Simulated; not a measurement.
## Mg2Ge, element substitutions

Base system: Mg₂Ge in the anti-fluorite structure (space group Fm-3m, No. 225).

```yaml
crystal:
  lattice:
    - [0.00000, 3.18222, 3.18222]
    - [3.18222, 0.00000, 3.18222]
    - [3.18222, 3.18222, 0.00000]
  atoms:
    - { symbol: Ge, position: [0.00000, 0.00000, 0.00000] }
    - { symbol: Mg, position: [0.25000, 0.25000, 0.25000] }
    - { symbol: Mg, position: [0.75000, 0.75000, 0.75000] }
```

Each row replaces one element on all its sites; cell and atoms are relaxed.

Level of theory: PBEsol, spin-orbit coupling left out.

```json
[
 {"change": "base", "lattice parameter a": "6.364 Å", "band gap": "0.08 eV"},
 {"change": "Ge → Sn", "lattice parameter a": "6.746 Å", "band gap": "zero"},
 {"change": "Ge → C", "lattice parameter a": "5.424 Å", "band gap": "0.69 eV"},
 {"change": "Ge → As", "lattice parameter a": "6.444 Å", "band gap": "zero"}
]
```

Stability against distortions was not tested. As relaxed here, Mg2C and Mg2As are hypothetical phases, not in the database extracts checked. All final runs are without spin polarisation. An odd electron count without spin: Mg2As. A zero or small gap of Mg2Ge can be the functional's error rather than a property of the material.
